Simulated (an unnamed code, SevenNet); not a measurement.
For AgSbTe2 (R-3m, No. 166, 4 atoms in the cell; start mp-12360), the machine-learned potential SevenNet-0 (trained on PBE and PBE+U data) gives:

* **lattice constant a**: 4.365 Å
* **lattice parameter c**: 20.975 Å

Question: What does PBE in the unnamed code (plane waves, PAW) give for the same quantities?

Answer: 
- lattice constant a: 4.359 Å (shrinks by 0.1 %)
- lattice parameter c: 20.881 Å (shrinks by 0.4 %)

Changes are worked out from the printed values.

Unless a cell is named, each level is at its own relaxed cell (SevenNet-0 28.85, PBE 28.64 Å³/atom).

Caveats: the relaxation could not lower the start's symmetry, so the cell can be a saddle point above a distorted one (SevenNet-0, PBE). The unnamed code's density-functional and Hartree–Fock values are scalar-relativistic unless marked +SOC, with PAW data made under PBE.

A start named mp-… is a Materials Project structure, which need not be a measured phase.

The unnamed code is an electronic-structure program.
